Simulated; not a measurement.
Take BeSe in the zinc blende structure (space group F-43m, No. 216; a = 5.162 Å) as the base.

Calculations: r2SCAN/PAW, without spin-orbit coupling.

For the base:

| Quantity | Value |
|---|---|
| Electron mass | 0.84 mₑ along k, 0.27 mₑ across (at X) |
| Smallest direct gap | 5.04 eV |
| Width of the top valence band | 3.30 eV |

Now apply this change: the cell is scaled by 1.0489 in all directions, atoms relaxed at fixed cell.

Problem. Predict the new electron mass.

Solution. The electron mass goes from 0.84 mₑ along k, 0.27 mₑ across (at X) to 0.92 mₑ along k, 0.29 mₑ across (at X).

Problem. What happens to the smallest direct gap?

Solution. The smallest direct gap shrinks by 1.07 eV to 3.97 eV.

Problem. What does the calculation give for the energy relative to the base after the change?

Solution. The energy increases by 80 meV/atom.

Problem. What does the calculation give for the width of the top valence band after the change?

Solution. The width of the top valence band falls by 0.622 eV to 2.67 eV.

The cells carry an imposed strain or load. Masses are band curvatures over ±0.01 Å⁻¹ around the edge. Along k means along the line from Γ to the band edge. Whether these cells are dynamically stable was not tested.
